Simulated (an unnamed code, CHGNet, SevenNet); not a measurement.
**AlB2-type YGa₂: properties by level of theory**

```csv
level (code),lattice parameter a (Å),lattice parameter c (Å)
CHGNet 0.3.0,4.289,…
SevenNet-l3i5,…,4.141
PBE (unnamed code),4.219,4.110
PBEsol (unnamed code),4.166,…
PBE-D3(BJ) (unnamed code),…,4.021
```

Task: Fill in the missing entries.

Result: 
- CHGNet 0.3.0, lattice parameter c (Å): 3.983
- SevenNet-l3i5, lattice parameter a (Å): 4.212
- PBEsol (unnamed code), lattice parameter c (Å): 4.031
- PBE-D3(BJ) (unnamed code), lattice parameter a (Å): 4.184

The unnamed code's density-functional and Hartree–Fock values are scalar-relativistic unless marked +SOC, with PAW data made under PBE.
